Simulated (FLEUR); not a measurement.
## Short convergence ladders for NiSi2 (I4mm, 3 atoms in the cell)

```
NiSi2
1.0
    0.00000     2.69688     2.69688
    2.69688     0.00000     2.69688
    2.69688     2.69688     0.00000
Si Ni
2 1
Direct
  0.25000   0.25000   0.25000
  0.75000   0.75000   0.75000
  0.00927   0.00927   0.99073
```

Base method: PBE, all-electron FLAPW (FLEUR), scalar-relativistic valence.

Base settings: Kmax = 4.1 1/bohr; GmaxXC = 14.3 1/bohr; xcFunctional = pbe; jspins = 1; l_soc = F; mode = hist; fermiSmearingEnergy = 0.00367493 Htr; mesh (inpgen div1-3) = 4 4 4; inpgen gamma flag = true; Gmax = 14.3 1/bohr.

**The density cutoff**

Moved along: GmaxXC.

The second cell is the first with its lattice scaled by 0.98.

The mesh stays at the base's, so the ladder's end is converged at best in this setting alone.

Only quantities that move along the ladder and can be compared are tabulated.

```tsv
Gmax	free energy less the last step's (meV/atom)	energy of the compressed cell less the first (meV/atom)
8.2 1/bohr	9.84	51.58
9.2 1/bohr	-0.47	52.13
10 1/bohr	-3.03	52.18
11.6 1/bohr	0.38	52.20
13 1/bohr	-0.18	52.17
14.2 1/bohr	-0.16	52.17
14.3 1/bohr	-0.14	52.16
16.4 1/bohr	0.00	52.15
```

Coarsest Gmax that holds the free energy within 5 meV/atom of the last step, with all finer ones: 9.2 1/bohr; the step before is off by 9.8 meV/atom.

Coarsest Gmax that holds the energy of the compressed cell less the first within 0.2 meV/atom of the last step, with all finer ones: 9.2 1/bohr; the step before is off by 0.56 meV/atom.

The energy difference between the two cells stays within 1 meV/atom of the last step's from 8.2 1/bohr on, the total only from 11.6 1/bohr on: much of the error is common to both cells and cancels.

**The setting Gmax**

Moved along: GmaxXC.

The mesh stays at the base's, so the ladder's end is converged at best in this setting alone.

Only quantities that move along the ladder and can be compared are tabulated.

```tsv
Gmax	free energy less the last step's (meV/atom)
9 1/bohr	0.14
10.2 1/bohr	-2.39
12.3 1/bohr	0.11
14.3 1/bohr	-0.25
18.4 1/bohr	-0.08
20.5 1/bohr	0.00
```

Coarsest Gmax that holds the free energy within 2 meV/atom of the last step, with all finer ones: 12.3 1/bohr; the step before is off by 2.4 meV/atom.

On the base run: the starting cell has typed, rounded lattice constants, without a prior relaxation at this level. Its lattice was rescaled by up to half a per cent. One atom was moved a little off its site on purpose. Spin polarisation is off. Values depend on the basis (sphere radii, cutoffs, local orbitals), which need not be converged.
